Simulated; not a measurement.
**MgB₄ (Pnma, No. 62)**

The numbers are results of LDA (plane waves, PAW), not measurements.

Settings: plane-wave cutoff 500 eV, 8×10×6 k mesh (along the axes of the cell as run), Fermi–Dirac smearing 0.05 eV, scalar-relativistic PAW data made under PBE.

Cell (relaxed at this level):

```yaml
crystal:
  lattice:
    - [5.41789, 0.00000, 0.00000]
    - [0.00000, 4.34407, 0.00000]
    - [0.00000, 0.00000, 7.30830]
  atoms:
    - { symbol: Mg, position: [0.45695, 0.75000, 0.63880] }
    - { symbol: Mg, position: [0.54305, 0.25000, 0.36120] }
    - { symbol: Mg, position: [0.04305, 0.25000, 0.13880] }
    - { symbol: Mg, position: [0.95695, 0.75000, 0.86120] }
    - { symbol: B, position: [0.77967, 0.75000, 0.15227] }
    - { symbol: B, position: [0.22033, 0.25000, 0.84773] }
    - { symbol: B, position: [0.72033, 0.25000, 0.65227] }
    - { symbol: B, position: [0.27967, 0.75000, 0.34773] }
    - { symbol: B, position: [0.94938, 0.75000, 0.35252] }
    - { symbol: B, position: [0.05062, 0.25000, 0.64748] }
    - { symbol: B, position: [0.55062, 0.25000, 0.85252] }
    - { symbol: B, position: [0.44938, 0.75000, 0.14748] }
    - { symbol: B, position: [0.36671, 0.94217, 0.93780] }
    - { symbol: B, position: [0.63329, 0.05783, 0.06220] }
    - { symbol: B, position: [0.13329, 0.05783, 0.43780] }
    - { symbol: B, position: [0.86671, 0.94217, 0.56220] }
    - { symbol: B, position: [0.86671, 0.55783, 0.56220] }
    - { symbol: B, position: [0.13329, 0.44217, 0.43780] }
    - { symbol: B, position: [0.63329, 0.44217, 0.06220] }
    - { symbol: B, position: [0.36671, 0.55783, 0.93780] }
```

```
Property                       Result
--------  ---------------------------
band gap  0.37 eV (on the SCF k mesh)
```

The program is a first-principles code.
